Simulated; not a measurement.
Be (Im-3m, No. 229, 1 atom in the cell; start mp-20; high-temperature phase): cohesive energy by level of theory

No measured value is used here.

```csv
level (code),value (eV/atom),cell (Å³/atom)
LDA,4.13,7.45
PBE,3.63,7.81
PBEsol,3.88,7.74
PBE-D3(BJ),4.00,7.34
r²SCAN,3.70,7.81
r²SCAN+rVV10,3.79,7.80
```

The free Be atom is in its closed-shell singlet state, with no magnetic moment; spin–orbit coupling is left out.  LDA, PBE, PBEsol, PBE-D3(BJ), r²SCAN, r²SCAN+rVV10: the relaxation could not lower the start's symmetry, so the cell can be a saddle point above a distorted one. Each level is taken at its own relaxed cell. Cutoffs differ between the levels. The program's density-functional and Hartree–Fock values are scalar-relativistic unless marked +SOC, with PAW data made under PBE.

A start named mp-… is a Materials Project structure, which need not be a measured phase.

The program is an electronic-structure code.
